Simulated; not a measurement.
Reference: monolayer ZrS2, PBE, rigid bands (plane waves, PAW, scalar-relativistic); geometry: cell and atoms relaxed with PBE.

```cif
data_S2Zr
_chemical_formula_sum 'Zr1 S2'
_space_group_name_H-M_alt 'P 1'
_space_group_IT_number 1
_cell_length_a 3.68551
_cell_length_b 3.68551
_cell_length_c 18.94732
_cell_angle_alpha 90.000
_cell_angle_beta 90.000
_cell_angle_gamma 120.000
loop_
_space_group_symop_operation_xyz
  'x, y, z'
loop_
_atom_site_label
_atom_site_type_symbol
_atom_site_fract_x
_atom_site_fract_y
_atom_site_fract_z
_atom_site_occupancy
Zr1 Zr 0.00000 0.00000 0.50000 1
S1 S 0.33333 0.66667 0.57643 1
S2 S 0.66667 0.33333 0.42357 1
```

The band gap is 1.20 eV and the electron conductivity mass comes out as 0.53 mₑ.

Swap S for Se, keeping the structure type. How do these values move?

band gap falls (1.20 eV to 0.50 eV); electron conductivity mass falls (0.53 mₑ to 0.39 mₑ).

Replace Zr by Hf on the same sites and relax. What happens?

band gap rises (1.20 eV to 1.31 eV); electron conductivity mass falls (0.53 mₑ to 0.45 mₑ).

Swap Zr for Pt, keeping the structure type. How do these values move?

band gap rises (1.20 eV to 1.76 eV); electron conductivity mass falls (0.53 mₑ to 0.42 mₑ).

Moves up to 5 % count as about the same. Masses are for dilute carriers at 300 K, harmonic means over directions unless an axis is named. Spin-orbit coupling is left out.

Model free-standing layer, not matched to a measured one here: monolayer HfS2, monolayer PtS2, monolayer ZrS2, monolayer ZrSe2.
